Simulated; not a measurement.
**KTlSe2: Se → S**

Base system: KTlSe2 (space group I4/mcm, No. 140; a = 8.0224 Å, c = 7.0525 Å; a cell from a computed database, its experimental status unchecked).

It is then changed as follows: full substitution Se → S; the structure is relaxed again.

The values are results of PBEsol, no spin-orbit coupling, not measurements. Settings: 7×7×7 k-points for the changed cell and 6×6×6 for the base, 0.05 eV Fermi–Dirac smearing. The valence-band maximum is located only to the nearest mesh point, so its change from 0.167 to 0.143 comes from the different meshes and shows no real shift. The Γ-centred 7×7×7 mesh also leaves out M, where the base has its conduction-band minimum, so the minimum's move from M to Γ is not established either, and the gap of KTlS2 may be smaller than given.

The density shrinks by 0.868 g/cm³ to 5.01 g/cm³ and the c/a ratio grows by 0.010, from 0.879 to 0.889. The space group remains I4/mcm (No. 140) and the shortest interatomic distance decreases by 0.1266 Å to 2.564 Å. The band gap goes up by 0.343 eV, from 1.06 eV to 1.41 eV and the gap character goes from indirect, k = (0, 0, 0.167) in the run's primitive reciprocal basis → M to indirect, k = (0, 0, 0.143) in the run's primitive reciprocal basis → Γ. The smallest direct gap increases by 0.26 eV to 1.45 eV and the electron mass becomes 0.20 mₑ along c, 0.37 mₑ across (at Γ) (base: 0.29 mₑ along c, 0.39 mₑ across (at M)).

With Tl present, leaving out spin-orbit coupling can change the band edges. Effective masses come from finite differences of ±0.01 Å⁻¹. Stability against distortions was not tested. As relaxed here, KTlS2 is a hypothetical phase, not in the database extracts checked.
